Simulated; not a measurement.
Bond-angle distributions (per cent of all angles at each element, bins of 10°; angles under 50° are not listed, so a column can sum to less than 100) of a relaxed model of amorphous Hf₁₈O₃₉Lu₂ at 9.44 g/cm³. These are PBE, scalar-relativistic without spin-orbit coupling (plane waves to 420 eV, PAW) values and carry that method's errors.

It comes from a melt-quench run on a machine-learned potential (CHGNet), relaxed afterwards by DFT. O atoms were pushed apart under 1.9 Å during the dynamics, to hinder bonds among them. The hot cell was widened where its pressure passed 15 GPa and brought back towards the set density. It is the lowest in DFT energy of 2 quenches. It is a model cell: composition and starting density were chosen by hand, and all elements were melted together. No dispersion term was used. Its density started from a set value of 9.04 and ended at 9.44 g/cm³. Cooling (nominally 450 K/ps over its main leg) ran many orders faster than in experiment, which tends to leave more defects and strain. A cell of this size samples the disorder only roughly. Volume and shape were free in the relaxation.

Cut-offs for bonds: Hf-Hf 3.34 Å, Hf-O 2.66 Å, Hf-Lu 3.73 Å, O-O 1.58 Å, O-Lu 2.78 Å, Lu-Lu 4.11 Å. Two cations that share two anions don't count as bonded, nor two that share one unless they lie closer than Hf-Hf 3.25 Å, Hf-Lu 3.63 Å, Lu-Lu 4.00 Å. Cation pairs that still count under this rule are close contacts, not chemical bonds. They enter the angles too, so the columns at Hf and Lu aren't purely O-Hf-O and O-Lu-O angles.

| angle (°) | at Hf | at O | at Lu |
|---|---|---|---|
| 50-60 | 0 | 0 | 2 |
| 60-70 | 9 | 0 | 2 |
| 70-80 | 21 | 0 | 20 |
| 80-90 | 17 | 2 | 8 |
| 90-100 | 10 | 18 | 22 |
| 100-110 | 7 | 36 | 10 |
| 110-120 | 6 | 12 | 4 |
| 120-130 | 7 | 15 | 2 |
| 130-140 | 6 | 8 | 2 |
| 140-150 | 7 | 8 | 10 |
| 150-160 | 5 | 1 | 2 |
| 160-170 | 3 | 0 | 6 |
| 170-180 | 1 | 0 | 2 |

They go with these counts of neighbours within the cut-offs, cation contacts included: Hf mean 6.7, most often 7; O mean 3.3, most often 3; Lu mean 7.5 (one atom with 7, the other with 8).
